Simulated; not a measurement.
Results of LDA (PAW) for Zr₂Si (I4/mcm, No. 140, 6 atoms in the cell; start mp-1278).

Run with plane-wave cutoff 520 eV, 14×14×14 k mesh, Fermi–Dirac smearing 0.05 eV, scalar-relativistic PAW data made under PBE.

Cell (relaxed at this level):

```cif
data_Si4Zr8
_chemical_formula_sum 'Zr8 Si4'
_space_group_name_H-M_alt 'I4/mcm'
_space_group_IT_number 140
_space_group_name_Hall '-I 4 2c'
_cell_length_a 6.49854
_cell_length_b 6.49854
_cell_length_c 5.23885
_cell_angle_alpha 90.000
_cell_angle_beta 90.000
_cell_angle_gamma 90.000
loop_
_atom_site_label
_atom_site_type_symbol
_atom_site_symmetry_multiplicity
_atom_site_Wyckoff_symbol
_atom_site_fract_x
_atom_site_fract_y
_atom_site_fract_z
_atom_site_occupancy
Zr1 Zr 8 h 0.34271 0.15729 0.00000 1
Si1 Si 4 a 0.00000 0.00000 0.25000 1
```
(The calculation used a cell of 6 atoms; values per cell refer to that cell.)

### Question
What does this level give for the bulk modulus B0?

### Answer

bulk modulus B0: 139 GPa

The run finds no gap.

Note: the bulk modulus is −V dP/dV from two relaxed cells at ±2 % in volume; the relaxation could not lower the start's symmetry, so the cell can be a saddle point above a distorted one.

Computing time: roughly 9 core-minutes.

A start named mp-… is a Materials Project structure, which need not be a measured phase.

The program is a quantum-chemistry and plane-wave code.
